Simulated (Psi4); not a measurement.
Psi4 1.11, PBE0/def2-svp: V(NH)(OH)(Me)2 ([CH3][V]([CH3])(=[NH])[OH]), 13 atoms. The geometry is a generated start, not checked to be a minimum at this level.

```json
{
 "task": "energy",
 "method": "pbe0",
 "basis": "def2-svp",
 "memory": "3 GB",
 "maxiter": "100",
 "keys_of_the_molecule_block": "symmetry c1",
 "scf_type": "df (default)",
 "e_convergence": "1e-06 (default)",
 "d_convergence": "1e-06 (default)",
 "dft_radial_points": "75 (default)",
 "dft_spherical_points": "302 (default)",
 "basis_functions": "127",
 "grid_points": "280035"
}
```

```xyz
13

V      0.4569    -0.1270    -0.1455
N      0.2181    -0.9508    -1.4882
H      0.3046    -1.5124    -2.3347
O      1.9250     0.1771     0.4896
H      2.8752     0.1875     0.5980
C     -0.4610     1.6191    -0.5852
H     -0.9121     1.9373     0.3671
H     -1.2516     1.5415    -1.3382
H      0.2374     2.3990    -0.9057
C     -0.6691    -1.1921     1.1434
H     -0.5764    -2.2790     1.1060
H     -1.7159    -0.9354     0.9312
H     -0.4311    -0.8646     2.1623
```

Charge 0 and multiplicity 1 are set for this test and not shown to be the ground state.

With the defaults (diis = true, scf_initial_accelerator = adiis, damping_percentage = 0, soscf = false, soscf_start_convergence = 0.01, diis_start = 1, diis_max_vecs = 10, guess = auto, which took SAD, level_shift = 0, level_shift_cutoff = 0.01) it converges in 11 SCF iterations. One run each on 2 threads, with these changes:
- diis_max_vecs = 6
- soscf = true, soscf_start_convergence = 0.001
- diis_max_vecs = 20
- diis_start = 4
- guess = sapgau
- level_shift = 0.5, level_shift_cutoff = 0.001
- diis = false, scf_initial_accelerator = none, damping_percentage = 60
- soscf = true
- scf_initial_accelerator = none

Which of these changes keep the SCF from converging, or lead it to another solution?

No convergence: diis = false, scf_initial_accelerator = none, damping_percentage = 60 (the run ends without SCF convergence in 100 iterations). The rest reach the solution of the defaults.

| setting | SCF iterations | JK calls | end |
|---|---|---|---|
| soscf = true | 8 | 29 | same solution |
| soscf = true, soscf_start_convergence = 0.001 | 9 | 25 | same solution |
| the defaults | 11 | 12 | same solution |
| scf_initial_accelerator = none | 11 | 12 | same solution |
| diis_max_vecs = 6 | 11 | 12 | same solution |
| guess = sapgau | 11 | 11 | same solution |
| diis_max_vecs = 20 | 11 | 12 | same solution |
| level_shift = 0.5, level_shift_cutoff = 0.001 | 11 | 12 | same solution |
| diis_start = 4 | 19 | 20 | same solution |
| diis = false, scf_initial_accelerator = none, damping_percentage = 60 | 100 | 101 | no convergence |

An SOSCF iteration holds several JK calls; a Hückel guess adds calls on atoms. 1 further run of the study ended by our limits or in an error and is left out.
